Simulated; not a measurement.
Take GaP in the zinc blende structure (space group F-43m, No. 216; a = 5.506 Å) as the base. Axes: x, y, z lie along the cube axes.

The values are results of plane-wave PAW DFT at the PBE level (unnamed code 420 eV), scalar-relativistic without spin-orbit coupling, not measurements.

Before the change:

The valence-band top at Γ is 0.00, 0.00, 0.00 eV.

Now apply this change: compressive biaxial strain of 2.50 % in the plane normal to [111], as in epitaxy on a mismatched substrate; the out-of-plane cell vector and the atoms relax.

### Question
What happens to the valence-band top at Γ?

### Answer
The valence-band top at Γ (three highest levels, from the VBM) changes from 0.00, 0.00, 0.00 eV to 0.00, 0.00, -0.31 eV.

### Question
What happens to the energy relative to the base?

### Answer
The energy goes up by 16 meV/atom.

Whether these cells are dynamically stable was not tested.
